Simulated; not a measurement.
**ZnSe: Zn → Be**

Consider ZnSe in the zinc blende structure (space group F-43m, No. 216; a = 5.666 Å).

Modification: Be takes the place of Zn on all its sites, then cell and atoms are relaxed.

Computed with r2SCAN, no spin-orbit coupling. k-mesh 11×11×11 (Γ-centred); smearing 0.05 eV (Fermi–Dirac), for the changed cell.

The volume per atom falls by 5.54 Å³ (22.73 Å³ → 17.19 Å³) and the density falls by 1.02 g/cm³, from 5.27 g/cm³ to 4.25 g/cm³. The lattice parameter a drops by 0.504 Å, from 5.666 Å to 5.162 Å and the space group remains F-43m (No. 216). The shortest interatomic distance falls by 0.218 Å, from 2.453 Å to 2.235 Å and the band gap increases by 1.257 eV (1.87 eV → 3.12 eV). The gap character becomes indirect, Γ → X (base: direct at Γ) and the width of the top valence band rises by 0.59 eV (2.71 eV → 3.30 eV). The electron mass goes from 0.12 mₑ (at Γ) to 0.84 mₑ along k, 0.27 mₑ across (at X) and the hole mass (degenerate bands, along [100]) goes from 0.13, 0.60, 0.60 mₑ (at Γ) to 0.25, 0.48, 0.48 mₑ (at Γ).

Final structure:

```
BeSe
1.0
    0.00000     2.58097     2.58097
    2.58097     0.00000     2.58097
    2.58097     2.58097     0.00000
Se Be
1 1
Cartesian
  3.87145   3.87145   3.87145
  0.00000   0.00000   0.00000
```

Effective masses come from finite differences of ±0.01 Å⁻¹. Along k means along the line from Γ to the band edge. No phonon test of stability was made.
